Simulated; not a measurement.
## Worked sum: formation energy of BaTiO3 (cubic perovskite, Pm-3m) from the elements

We look at the formation energy of BaTiO3 (cubic perovskite, Pm-3m) from the elements. Reaction: Ti (hcp) + Ba (bcc) + 3/2 O2 (gas) → BaTiO3 (cubic perovskite). The sign is products less reactants. The value is per atom of the solid.

BaTiO3 (cubic perovskite, Pm-3m), 5 atoms in the cell; spin state with PBE: run without spin. This is the high-temperature phase, held cubic by symmetry; at low temperature BaTiO3 distorts to a ferroelectric rhombohedral phase, which is slightly lower in energy. Conventional cell: a = b = c = 4.019 Å, α = β = γ = 90.00°.

Setting: static, neutral cells (PAW) whose structures rest at the PBE level. The program runs with its PAW set soft_1. Other levels take these structures. The lattices are those relaxed with PBE, so at other levels the solids can be strained, which adds to the spread. A D4 dispersion term was computed beside r2SCAN and is taken off here; RPBE was run without one. Space groups of crystals are read within 0.01 Å. Spin-orbit coupling is left out.

Total energies of the cells in eV, at zero smearing width. They compare only within one column; the weights balance every element.

```tsv
cell	atoms	weight	r2SCAN	RPBE
BaTiO3 (cubic perovskite)	5	+2	-10183.91877	-10178.66786
Ti (hcp)	2	−1	-5008.74349	-5008.06597
Ba (bcc)	1	−2	-5964.59306	-5959.35579
O2 (gas)	2	−3	-1131.97288	-1133.90065
```

r2SCAN: 2 × (-10183.91877) − (-5008.74349) − 2 × (-5964.59306) − 3 × (-1131.97288) = -33.989 eV; dividing by 10 atoms gives -3.40 eV/atom.

RPBE: 2 × (-10178.66786) − (-5008.06597) − 2 × (-5959.35579) − 3 × (-1133.90065) = -28.856 eV; dividing by 10 atoms gives -2.89 eV/atom.

What follows from the r2SCAN value: A formula unit of BaTiO3 has 5 atoms, so it forms with -3.3989 × 5 = -16.994 eV, or -1639.7 kJ/mol at 96.485 kJ/mol per eV.
